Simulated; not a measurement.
Cell and atoms of liquid or glassy (it is in mid-quench) Al20O24F12: The frame is taken from the quench, at a set temperature of 1450 K (mean kinetic temperature of the ramp that ends there 1463 K), run with the CHGNet potential and a short-range wall. O and F atoms were pushed apart under 1.9 Å during the dynamics, to hinder bonds among them. The volume is set by the preparation, not predicted. It is a model cell: composition and starting density were chosen by hand, and all elements were melted together. The stretch lasted under a few ps.

```xyz
56
Lattice="8.6119 0.0000 0.0000 0.0000 8.6119 0.0000 0.0000 0.0000 8.6119" Properties=species:S:1:pos:R:3 pbc="T T T"
Al     1.0854     2.3548     4.1944
Al     8.0930     0.2457     2.8404
Al     4.9063     0.1241     2.0060
Al     4.2629     1.5287     4.7696
Al     6.4911     2.6595     2.8827
Al     2.1079     4.6138     0.4899
Al     6.6714     8.4322     8.5119
Al     7.6598     1.6184     5.7626
Al     3.4078     8.4103     7.4736
Al     3.4282     6.9759     4.2674
Al     6.6285     5.5041     7.2569
Al     8.2539     7.2937     5.9852
Al     2.0837     1.3454     1.5679
Al     1.0134     7.2731     0.2433
Al     7.5607     5.6076     1.7539
Al     1.8773     2.3636     7.1209
Al     6.8406     2.7210     0.1120
Al     2.3245     5.8420     6.3293
Al     4.4747     5.9528     0.8753
Al     3.4926     3.8588     3.4813
O      7.8313     0.0768     4.7484
O      7.7418     2.3721     4.0685
O      6.9934     7.1973     7.3098
O      7.4554     1.2096     7.7139
O      6.4970     0.7057     2.2266
O      1.5922     2.8084     0.7050
O      2.0256     0.2488     8.5131
O      3.5143     4.6669     1.7126
O      4.3110     8.5111     3.8027
O      8.2409     8.0681     1.0183
O      2.9890     6.1088     8.1756
O      3.5202     5.3204     4.6247
O      2.2504     4.0989     7.2353
O      4.8483     2.7513     3.4927
O      1.0659     1.0062     2.9120
O      2.9826     7.5333     5.9999
O      0.7027     6.4848     7.2920
O      4.7439     8.0647     0.3628
O      0.7203     2.0943     5.9975
O      6.5197     5.5213     0.3405
O      2.8857     2.6401     4.6022
O      7.5809     3.1106     1.5163
O      0.7304     5.6989     1.1490
O      3.4299     1.4045     6.9339
F      7.3354     5.5508     5.5420
F      6.5997     4.6283     3.1303
F      7.3886     3.7675     7.2642
F      5.3736     6.8123     2.1644
F      1.3340     3.7044     3.3610
F      5.1419     2.7503     0.4652
F      5.0083     5.3866     7.1038
F      2.5591     7.4734     2.6863
F      7.6418     6.8177     2.9645
F      1.0269     6.5349     4.7996
F      5.7142     1.5795     5.7358
F      3.7429     1.3762     1.5928
```

These are PBE, scalar-relativistic without spin-orbit coupling (plane waves to 420 eV, PAW) values and carry that method's errors. Sampling: one k-point at (1/4, 1/4, 1/4); Fermi-Dirac width 0.1 eV; no spin polarisation.

### Question
What static pressure (without the ions' kinetic part) does the frame have on this sampling and cutoff?

### Answer
0.44 GPa

### Question
Give the DFT forces beside those of the CHGNet potential, and the mean absolute difference of the components.

### Answer

```
atom     Fx     Fy     Fz  Fx CHGNet  Fy CHGNet  Fz CHGNet
----  -----  -----  -----  ---------  ---------  ---------
Al1   -1.20  -1.95   1.59      -1.10      -2.18       1.72
Al2   -0.52  -2.74   0.41      -0.46      -2.47       0.45
Al3   -1.19  -1.77   2.86      -1.37      -1.40       2.58
Al4   -0.71  -0.42   0.57      -0.76      -0.54       0.71
Al5    1.57   2.34  -0.55       1.29       1.71      -0.45
Al6   -0.97  -1.16  -0.78      -0.81      -0.93      -0.70
Al7    2.08  -1.28   0.53       1.95      -1.19       0.48
Al8   -1.76  -0.77  -0.39      -1.38      -0.67      -0.19
Al9   -0.33  -0.95   1.37      -0.11      -0.85       1.18
Al10  -0.98   3.21  -1.10      -1.19       3.12      -1.01
Al11   1.90  -0.87  -2.13       1.93      -0.85      -2.00
Al12   0.28  -2.20  -1.90       0.21      -1.70      -1.37
Al13  -2.72   0.28  -3.95      -2.53       0.25      -3.41
Al14   0.31  -0.55  -0.08       0.27      -0.31      -0.10
Al15   1.31  -1.88   0.81       1.03      -1.67       0.41
Al16   4.15   1.33   3.73       4.15       1.01       3.56
Al17  -0.05  -0.12  -2.92      -0.08      -0.30      -2.77
Al18  -0.70  -1.48   2.13      -0.57      -1.19       1.97
Al19   0.36  -0.34  -2.10       0.31      -0.20      -2.11
Al20  -0.46   2.81  -0.32      -0.50       2.47      -0.49
O21    0.71  -1.80   2.35       0.68      -2.02       1.98
O22    0.68   0.04   1.39       0.72       0.21       1.35
O23   -0.63   2.98  -1.45      -0.64       2.76      -1.67
O24   -1.76   1.51  -0.20      -1.65       1.48      -0.40
O25   -0.66   1.97  -0.29      -0.49       2.01      -0.13
O26    0.97  -0.25  -0.94       0.89      -0.23      -0.94
O27   -1.37  -1.52   2.52      -1.43      -1.66       2.51
O28    0.24   0.17   0.86       0.13       0.29       0.91
O29    0.96   1.69   0.71       1.12       1.60       0.66
O30   -1.07   1.00  -0.26      -1.05       0.86      -0.05
O31    0.97   1.72   3.10       0.94       1.76       3.00
O32   -0.58  -0.81  -0.10      -0.50      -0.77      -0.01
O33   -0.81   0.62  -0.90      -0.73       0.29      -0.79
O34    1.92  -1.03  -0.42       2.08      -0.95      -0.41
O35    0.61   0.49   0.82       0.50       0.50       0.75
O36    1.04  -0.84  -1.03       0.87      -1.14      -1.17
O37    0.37   1.17  -2.35       0.52       1.06      -2.50
O38    1.27   0.38  -2.63       0.98       0.01      -2.32
O39   -1.74  -0.78  -2.21      -1.97      -0.66      -2.52
O40   -1.72  -0.44   3.47      -1.65      -0.54       3.58
O41   -1.67  -2.09   0.68      -1.88      -1.78       0.57
O42    0.19   0.25   1.28      -0.03       0.39       1.34
O43    0.04  -0.83   0.07       0.07      -0.81       0.39
O44    0.49   1.43  -2.23       0.42       1.74      -2.37
F45    0.02   0.97   0.96       0.01       1.03       0.90
F46    0.10   0.19  -1.10       0.17       0.06      -1.12
F47   -0.82  -0.33   0.57      -0.78      -0.26       0.45
F48   -1.15  -0.17   1.00      -0.94      -0.22       0.65
F49    0.40   3.64  -2.31       0.44       3.46      -2.06
F50    1.47  -0.01  -1.00       1.53       0.04      -0.86
F51   -1.63  -0.63  -0.99      -1.56      -0.53      -0.85
F52    0.28  -1.15  -0.16       0.26      -1.08      -0.03
F53    0.52   1.11   0.91       0.54       1.11       0.78
F54    0.15  -0.14   0.86       0.08      -0.02       0.87
F55    1.09   0.10   0.21       1.05       0.13       0.16
F56    0.78  -0.07   1.00       1.02      -0.21       0.88
```
(forces in eV/Å)
Mean absolute difference 0.141 eV/Å against an r.m.s. DFT component of 1.44 eV/Å.
